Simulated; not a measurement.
A frame of ab initio MD of a melt of Ge$_{24}$Te$_{24}$ on one leg of its quench (939 K at the leg's start), 1616 fs into this leg, kinetic temperature 878 K, at a set volume. The leg lasts 1.6 ps and starts with fresh velocities, so the frame isn't in equilibrium. It is a model cell: composition and starting density were chosen by hand, and all elements were melted together.

```
CELL_PARAMETERS angstrom
     11.19267     0.00000     0.00000
      0.00000    11.19267     0.00000
      0.00000     0.00000    11.19267
ATOMIC_POSITIONS crystal
  Ge 0.99081 0.06060 0.55898
  Ge 0.96959 0.96974 0.96957
  Ge 0.75124 0.30070 0.93653
  Ge 0.48037 0.64340 0.63551
  Ge 0.80212 0.11170 0.43920
  Ge 0.95047 0.71212 0.37605
  Ge 0.33388 0.18672 0.67091
  Ge 0.94719 0.08146 0.23583
  Ge 0.31353 0.12863 0.22063
  Ge 0.57384 0.36931 0.20216
  Ge 0.21375 0.98417 0.59016
  Ge 0.61516 0.06152 0.55815
  Ge 0.52371 0.60103 0.88950
  Ge 0.85597 0.57763 0.55667
  Ge 0.02213 0.40848 0.87555
  Ge 0.92721 0.61167 0.90071
  Ge 0.22165 0.31894 0.19110
  Ge 0.49805 0.96213 0.15007
  Ge 0.56998 0.02171 0.80075
  Ge 0.09697 0.49650 0.61925
  Ge 0.46647 0.19804 0.86242
  Ge 0.27240 0.55699 0.24022
  Ge 0.81743 0.37597 0.31764
  Ge 0.14415 0.84282 0.40975
  Te 0.10735 0.24529 0.71476
  Te 0.79581 0.80548 0.01789
  Te 0.60168 0.38272 0.76809
  Te 0.13293 0.16861 0.37072
  Te 0.12458 0.87017 0.15568
  Te 0.50025 0.68466 0.13089
  Te 0.85050 0.13654 0.79184
  Te 0.67894 0.14297 0.10672
  Te 0.71200 0.50750 0.05159
  Te 0.98662 0.54704 0.22522
  Te 0.38249 0.85476 0.72441
  Te 0.79117 0.87018 0.29439
  Te 0.35351 0.39745 0.56155
  Te 0.40490 0.37445 0.02651
  Te 0.27290 0.66449 0.46449
  Te 0.48475 0.21133 0.39181
  Te 0.07697 0.79329 0.80384
  Te 0.84277 0.31139 0.55112
  Te 0.58231 0.82967 0.47381
  Te 0.22954 0.50494 0.81865
  Te 0.31824 0.87631 0.96613
  Te 0.67110 0.55451 0.40925
  Te 0.00222 0.25801 0.06408
  Te 0.75028 0.70653 0.74565
```

Calculation: PBE, scalar-relativistic without spin-orbit coupling, PAW (unnamed code default set, large-core Te) (plane waves to 420 eV). Sampling: the zone centre alone; Fermi-Dirac width 0.1 eV; no spin polarisation. One k-point is coarse where levels lie close to the Fermi energy, as here: forces can move by some tenths of an eV/Å on a denser mesh.

Q: List the forces that the calculation returns.

A: 
```
atom     Fx     Fy     Fz
----  -----  -----  -----
Ge1    0.32   0.19   0.66
Ge2    0.04  -0.22  -0.54
Ge3    0.08  -0.10  -0.21
Ge4    0.44   0.33  -0.26
Ge5   -0.18  -0.65  -0.92
Ge6    0.03   0.46   1.22
Ge7    0.37  -0.13   0.28
Ge8   -0.19  -0.65   0.28
Ge9    1.10  -1.53   0.09
Ge10   0.22  -0.55   0.33
Ge11  -0.04   0.01  -0.10
Ge12  -0.39  -0.64   0.08
Ge13   0.32  -0.46   0.11
Ge14   0.08   0.52   0.12
Ge15  -0.16  -0.35  -0.18
Ge16  -0.55   1.43   0.00
Ge17  -0.58   1.35  -0.76
Ge18  -0.40  -0.17  -0.03
Ge19   1.40  -1.25  -0.28
Ge20   0.28  -0.17  -0.19
Ge21  -1.02   1.38  -0.38
Ge22  -0.32   0.10  -0.20
Ge23   0.15   0.14  -0.40
Ge24  -0.78   0.63  -0.46
Te25  -0.40  -0.16  -0.49
Te26   0.20   0.26   0.06
Te27  -0.12  -0.36  -0.49
Te28  -0.44  -0.12   1.21
Te29   0.08   0.23   0.37
Te30  -0.27   0.23   0.42
Te31  -0.74  -1.24   0.09
Te32  -0.37   0.10   0.03
Te33   0.24   0.73   0.07
Te34   0.51  -0.45  -0.37
Te35   0.55   0.31  -0.65
Te36  -0.05   0.02  -0.31
Te37   0.06  -0.36  -0.60
Te38  -0.40  -0.13  -0.23
Te39   0.36  -0.76   0.34
Te40  -0.40   0.27   0.41
Te41  -0.34   0.11  -0.02
Te42   0.05   0.89   0.27
Te43  -0.07   0.57   0.29
Te44   0.64   0.59   0.18
Te45  -0.01   0.19   0.85
Te46  -0.40  -0.18  -0.19
Te47   1.01   0.18   0.52
Te48   0.07  -0.54  -0.02
```
(forces in eV/Å)
